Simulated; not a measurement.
zinc blende BeSe, (110) cell, on its own PBE lattice.

```yaml
crystal:
  lattice:
    - [3.66152, 0.00000, 0.00000]
    - [0.00000, 5.17795, 0.00000]
    - [0.00000, 0.00000, 3.66152]
  atoms:
    - { symbol: Be, position: [0.00000, 0.00000, 0.00000] }
    - { symbol: Se, position: [0.50000, 0.25000, 0.00000] }
    - { symbol: Be, position: [0.50000, 0.50000, 0.50000] }
    - { symbol: Se, position: [0.00000, 0.75000, 0.50000] }
```

Levels used, each named beside its values: PBE (plane waves to 420 eV, PAW); PBE with spin-orbit coupling (plane waves to 420 eV, PAW); HSE06 (plane waves to 420 eV, PAW). Geometries and values that name no level are of the first. Values not marked SOC have no spin–orbit coupling; PBE gaps are too small against experiment. Its k-point mesh 9×6×9, Fermi–Dirac width 0.01 eV. HSE06 ran on meshes of its own (6×4×6); its edges and gaps are taken over the mesh and over extra points off it, mostly where PBE has its edges.

All levels ran on one geometry.

```tsv
level	mesh	gap (eV)	valence edge over the mean potential (eV)	conduction edge (eV)
PBE	9×6×9	2.67	1.81	4.48
HSE06	6×4×6	(withheld)	(withheld)	(withheld)
PBE+SOC	9×6×9	2.53	1.95	4.48
```

Problem. Some entries are withheld; supply them.

Solution. 
- HSE06, gap (eV): 3.51
- HSE06, valence edge over the mean potential (eV): 1.23
- HSE06, conduction edge (eV): 4.74

Problem. How far does the split-off band lie under the valence top at Γ?

Solution. 0.44 eV (PBE+SOC).
